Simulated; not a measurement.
A periodic model of liquid or glassy (it is in mid-quench) Si24O47H: The frame is taken from the quench, at a set temperature of 2537 K (mean kinetic temperature of the ramp that ends there 2881 K), run with the CHGNet potential and a short-range wall. O atoms were pushed apart under 1.9 Å during the dynamics, to hinder bonds among them. The volume is set by the preparation, not predicted. It is a model cell: composition and starting density were chosen by hand, and all elements were melted together. Formal charges leave 3 electrons over. Levels lie close to the Fermi energy in this frame, and no moments were tried. The stretch lasted under a few ps.

```yaml
crystal:
  lattice:
    - [10.25996, 0.00000, 0.00000]
    - [0.00000, 10.25996, 0.00000]
    - [0.00000, 0.00000, 10.25996]
  atoms:
    - { symbol: Si, position: [0.41662, 0.27173, 0.07447] }
    - { symbol: Si, position: [0.60423, 0.92185, 0.14863] }
    - { symbol: Si, position: [0.02436, 0.61053, 0.49317] }
    - { symbol: Si, position: [0.36097, 0.22803, 0.34880] }
    - { symbol: Si, position: [0.14317, 0.45768, 0.31493] }
    - { symbol: Si, position: [0.90032, 0.34971, 0.16375] }
    - { symbol: Si, position: [0.26780, 0.96681, 0.47461] }
    - { symbol: Si, position: [0.32702, 0.49824, 0.74464] }
    - { symbol: Si, position: [0.81151, 0.03410, 0.69595] }
    - { symbol: Si, position: [0.21382, 0.25454, 0.86404] }
    - { symbol: Si, position: [0.56043, 0.93045, 0.83338] }
    - { symbol: Si, position: [0.88738, 0.59893, 0.71631] }
    - { symbol: Si, position: [0.96815, 0.95780, 0.42604] }
    - { symbol: Si, position: [0.79281, 0.48502, 0.92235] }
    - { symbol: Si, position: [0.77800, 0.33298, 0.70570] }
    - { symbol: Si, position: [0.53510, 0.35307, 0.56749] }
    - { symbol: Si, position: [0.38520, 0.57373, 0.18094] }
    - { symbol: Si, position: [0.75727, 0.74800, 0.35568] }
    - { symbol: Si, position: [0.77338, 0.52068, 0.49201] }
    - { symbol: Si, position: [0.87315, 0.03730, 0.16476] }
    - { symbol: Si, position: [0.51542, 0.62082, 0.92729] }
    - { symbol: Si, position: [0.48088, 0.79224, 0.34271] }
    - { symbol: Si, position: [0.27634, 0.00273, 0.78210] }
    - { symbol: Si, position: [0.03784, 0.02874, 0.90361] }
    - { symbol: O, position: [0.05860, 0.22290, 0.93955] }
    - { symbol: O, position: [0.25065, 0.38159, 0.75905] }
    - { symbol: O, position: [0.85268, 0.19528, 0.13580] }
    - { symbol: O, position: [0.29860, 0.12006, 0.43479] }
    - { symbol: O, position: [0.44407, 0.42834, 0.15813] }
    - { symbol: O, position: [0.94902, 0.97070, 0.04173] }
    - { symbol: O, position: [0.30061, 0.31758, 0.97971] }
    - { symbol: O, position: [0.01990, 0.38079, 0.24461] }
    - { symbol: O, position: [0.74288, 0.79137, 0.21121] }
    - { symbol: O, position: [0.79547, 0.18689, 0.64889] }
    - { symbol: O, position: [0.84156, 0.61988, 0.84982] }
    - { symbol: O, position: [0.24279, 0.15871, 0.74446] }
    - { symbol: O, position: [0.69202, 0.94574, 0.74825] }
    - { symbol: O, position: [0.42790, 0.00636, 0.84274] }
    - { symbol: O, position: [0.57783, 0.26930, 0.70405] }
    - { symbol: O, position: [0.48573, 0.27501, 0.43069] }
    - { symbol: O, position: [0.53405, 0.20996, 0.98582] }
    - { symbol: O, position: [0.88255, 0.99301, 0.56343] }
    - { symbol: O, position: [0.35607, 0.58935, 0.84249] }
    - { symbol: O, position: [0.92681, 0.05394, 0.30295] }
    - { symbol: O, position: [0.70626, 0.02523, 0.18708] }
    - { symbol: O, position: [0.84782, 0.47948, 0.07945] }
    - { symbol: O, position: [0.04332, 0.64496, 0.68475] }
    - { symbol: O, position: [0.18465, 0.97640, 0.90548] }
    - { symbol: O, position: [0.87705, 0.44347, 0.64693] }
    - { symbol: O, position: [0.10838, 0.91374, 0.41553] }
    - { symbol: O, position: [0.61664, 0.93675, 0.98836] }
    - { symbol: O, position: [0.16240, 0.56155, 0.44400] }
    - { symbol: O, position: [0.76882, 0.64579, 0.59749] }
    - { symbol: O, position: [0.39974, 0.17923, 0.20176] }
    - { symbol: O, position: [0.44580, 0.63191, 0.31149] }
    - { symbol: O, position: [0.69401, 0.38033, 0.54073] }
    - { symbol: O, position: [0.63333, 0.82017, 0.41929] }
    - { symbol: O, position: [0.46310, 0.90659, 0.22531] }
    - { symbol: O, position: [0.21171, 0.53726, 0.17944] }
    - { symbol: O, position: [0.23280, 0.96270, 0.63323] }
    - { symbol: O, position: [0.42709, 0.66408, 0.05654] }
    - { symbol: O, position: [0.82827, 0.35500, 0.84883] }
    - { symbol: O, position: [0.71137, 0.59208, 0.37247] }
    - { symbol: O, position: [0.37646, 0.84248, 0.47485] }
    - { symbol: O, position: [0.42032, 0.45790, 0.61603] }
    - { symbol: O, position: [0.24028, 0.34908, 0.36167] }
    - { symbol: O, position: [0.92047, 0.50273, 0.42556] }
    - { symbol: O, position: [0.91342, 0.76545, 0.39280] }
    - { symbol: O, position: [0.91143, 0.02269, 0.82502] }
    - { symbol: O, position: [0.62054, 0.49359, 0.90672] }
    - { symbol: O, position: [0.52899, 0.76025, 0.83240] }
    - { symbol: H, position: [0.61683, 0.24227, 0.04659] }
```

The numbers are results of PBE, scalar-relativistic without spin-orbit coupling (plane waves to 420 eV, PAW), not measurements. Sampling: the zone centre alone; Fermi-Dirac width 0.1 eV; no spin polarisation, though the count of electrons is odd. One k-point is coarse where levels lie close to the Fermi energy, as here: forces can move by some tenths of an eV/Å on a denser mesh.

What static pressure (without the ions' kinetic part) does the frame have on this sampling and cutoff?

1.40 GPa

Give the forces on the atoms.


```tsv
atom	Fx	Fy	Fz
Si1	1.21	3.49	1.31
Si2	2.17	-2.43	-2.38
Si3	-1.22	2.17	1.50
Si4	-1.06	4.16	-0.44
Si5	2.30	1.64	-2.86
Si6	-4.27	-2.02	-1.59
Si7	-1.23	-1.66	1.43
Si8	2.61	-2.05	-10.83
Si9	0.96	1.65	0.42
Si10	-3.18	2.78	0.01
Si11	2.05	-5.19	3.60
Si12	3.46	0.47	-10.27
Si13	-5.78	-1.22	0.78
Si14	-2.70	1.35	4.31
Si15	-4.26	-3.34	-3.61
Si16	-1.45	-2.55	2.31
Si17	-3.39	-2.99	-1.58
Si18	-0.17	-1.92	0.24
Si19	0.89	-0.92	1.28
Si20	-3.82	1.12	-4.10
Si21	-2.15	2.48	-2.70
Si22	0.31	0.26	4.01
Si23	1.89	1.96	-3.08
Si24	-1.89	3.57	5.96
O25	3.03	-2.52	-2.31
O26	-6.62	-6.63	2.00
O27	1.13	3.37	-1.08
O28	-1.60	-4.55	1.26
O29	0.55	-2.64	-1.22
O30	1.64	0.42	0.52
O31	0.05	-1.32	0.73
O32	3.30	0.55	1.63
O33	-1.93	1.28	-4.47
O34	1.25	-0.88	1.29
O35	-2.13	0.34	7.35
O36	0.61	-1.58	1.36
O37	-0.64	0.82	-1.20
O38	-2.68	0.44	-1.70
O39	0.36	1.97	-0.96
O40	1.17	1.25	1.27
O41	2.71	1.94	2.85
O42	2.10	-2.02	-2.91
O43	4.38	6.97	8.24
O44	2.35	-1.50	5.27
O45	2.42	2.27	1.29
O46	-0.35	-0.66	-2.14
O47	-2.22	-1.02	-1.40
O48	-0.39	-1.89	0.54
O49	1.05	1.15	1.03
O50	6.75	0.55	0.82
O51	-1.06	-0.45	0.35
O52	0.36	-0.90	-1.46
O53	1.55	-0.58	2.22
O54	-0.88	-0.14	0.50
O55	0.54	3.27	1.39
O56	0.10	2.53	-1.86
O57	-3.83	0.59	0.37
O58	0.77	-1.22	0.24
O59	1.63	0.59	2.06
O60	0.47	-1.27	0.28
O61	1.19	0.05	0.25
O62	0.26	-1.29	2.69
O63	-1.38	0.56	-1.98
O64	0.23	0.89	-3.22
O65	0.92	0.96	-0.37
O66	2.76	-3.40	-0.01
O67	1.16	0.14	0.80
O68	0.37	2.62	0.92
O69	-2.09	-0.19	-4.27
O70	0.65	1.79	0.86
O71	0.83	0.08	0.65
H72	-2.16	-1.53	-2.20
```
(forces in eV/Å)
